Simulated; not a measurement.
Starting structure for O2 on the 1x1 (100) surface of beta Ga2O3 (cut with top plane Ga + 2 O), one in a 2x1 cell, started at the site 'top O'.

Host crystal: beta Ga2O3, with a band gap (PBE, scalar-relativistic without spin-orbit coupling).

```
CELL_PARAMETERS angstrom
      6.16684     0.00000     0.00000
      0.00000     5.87726     0.00000
      0.00000     0.00000    29.50000
ATOMIC_POSITIONS crystal
  O  0.25000 0.71473 0.32740
  O  0.75000 0.71473 0.32740
  O  0.25000 0.28361 0.32800
  O  0.75000 0.28361 0.32800
  Ga 0.00000 0.49961 0.33711
  Ga 0.50000 0.49961 0.33711
  Ga 0.25000 0.99844 0.35756
  Ga 0.75000 0.99844 0.35756
  O  0.00000 0.99641 0.39383
  O  0.50000 0.99641 0.39383
  O  0.00000 0.50340 0.40229
  O  0.50000 0.50340 0.40229
  Ga 0.25000 0.49755 0.43713
  Ga 0.75000 0.49755 0.43713
  Ga 0.00000 0.01015 0.46104
  Ga 0.50000 0.01015 0.46104
  O  0.25000 0.21809 0.46594
  O  0.75000 0.21809 0.46594
  O  0.25000 0.77578 0.46860
  O  0.75000 0.77578 0.46860
  O  0.00000 0.97675 0.53140
  O  0.50000 0.97675 0.53140
  O  0.00000 0.53445 0.53406
  O  0.50000 0.53445 0.53406
  Ga 0.25000 0.74239 0.53896
  Ga 0.75000 0.74239 0.53896
  Ga 0.00000 0.25499 0.56287
  Ga 0.50000 0.25499 0.56287
  O  0.25000 0.24913 0.59771
  O  0.75000 0.24913 0.59771
  O  0.25000 0.75613 0.60617
  O  0.75000 0.75613 0.60617
  Ga 0.00000 0.75409 0.64244
  Ga 0.50000 0.75409 0.64244
  Ga 0.25000 0.25292 0.66289
  Ga 0.75000 0.25292 0.66289
  O  0.00000 0.46892 0.67200
  O  0.50000 0.46892 0.67200
  O  0.00000 0.03780 0.67260
  O  0.50000 0.03780 0.67260
  O  0.00000 0.03780 0.72819
  O  0.12162 0.03780 0.76209
```

Calculation: PBE with D3(BJ) dispersion (plane waves to 420 eV, PAW).

Set-up: 42 atoms, 10.2 Å thick at the start under the adsorbate (thin: gaps and levels are the slab's own); mesh 3x4x1; 0.01 eV smearing; dipole correction on; 20 atoms held, the rest relaxed; no symmetry held; spin-polarised from one start with parallel moments (other orders not tried), no spin-orbit, no U. Held atoms (counted from 1): 1, 2, 3, 4, 5, 6, 7, 8, 9, 10, 11, 12, 13, 14, 15, 16, 17, 18, 19, 20.

### Question
Which atoms move most when this structure relaxes, how far, and what energy is gained?

### Answer
the energy falls by 3.01 eV. The run ends with a moment of 2.0 μB a cell. At the end no host atom lies within bonding distance. In D3-corrected PBE it is, or lies within 0.03 eV of, the lowest of the starts that converged. Moves over a fifth of the largest (Å, atoms counted from 1):

```
atom    Δx    Δy     Δz
----  ----  ----  -----
O41   0.30  1.22   1.47
O42   0.65  1.24  -0.04
```

Path of the relaxation:

```tsv
step	E − E_final (eV)	largest force component (eV/Å)
1	3.010	8.324
5	0.149	0.960
8	0.031	0.164
13	0.025	0.008
17	0.013	0.062
21	0.006	0.015
24	0.004	0.010
30	0.000	0.016
```
